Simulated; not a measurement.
System: O vacancy in TiO2 (Pbca) (charge state +2). The step: one O atom jumps into the vacancy from a nearby O site; the atom moves 2.20 Å along (0.12, -0.19, 0.22) of the unit cell; the moving atom starts with neighbours Ti at 1.95, Ti at 1.99, Ti at 2.03 Å and ends with 2 Ti at 1.92, Ti at 2.15 Å. A PBE band (plane-wave PAW, the Γ point alone, 96 host sites, 37 SCF runs with any check of the saddle's order, static, no finite-size correction) gives a forward barrier of 0.050 eV. The saddle point's order was not checked. The charge state is imposed; whether it is stable for some Fermi level was not computed. Forms of the defect that were not tried may lie lower. The start lies 0.45 eV above the lowest site run (PBE).

Single points at the band's start and saddle point can refine it. Rough cost of one point, in units of the band's mean SCF on the same machine:

```tsv
Level	Cost of one point
PBE, a 2×2×2 k-point mesh shifted by half a step	about 10
r2SCAN at 500 eV, the Γ point alone	about 3
```

**Question.** Which of these move the barrier by more than 0.1 eV, and how far does each move it?

**Answer.** Not one does. PBE, a 2×2×2 k-point mesh shifted by half a step: -0.01 eV; r2SCAN at 500 eV, the Γ point alone: -0.03 eV. Each functional is compared with PBE at the same k-points.

The program is a first-principles code.
